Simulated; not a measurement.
Base system: MoS$_{2}$ (space group P6_3/mmc, No. 194; a = 3.109 Å, c = 11.709 Å; layered, stacked along the Cartesian z axis). Axes: x lies along a and z along c of the hexagonal cell.

Method: PBEsol-D3(BJ), PAW, cutoff 420 eV, no spin-orbit coupling.

For the base:

```
Property                              Result
---------------------  ---------------------
Valence-band top at Γ  0.00, -0.96, -1.60 eV
Smallest direct gap                  1.79 eV
Band gap                             0.52 eV
```

Perturbation: tensor shear ε_xz = +0.67 % (engineering shear γ = 0.0134); the atoms relax in the strained cell.

**Question.** Estimate the effect on the valence-band top at Γ, smallest direct gap and stress.

**Answer.** The valence-band top at Γ (three highest levels, from the VBM) is still 0.00, -0.96, -1.60 eV; the smallest direct gap remains 1.79 eV; the stress (xx, yy, zz, yz, xz, xy; compression positive) amounts to (0.01, 0.02, 0.04, 0.00, -0.45, 0.00) GPa.

Stability against distortions was not tested.
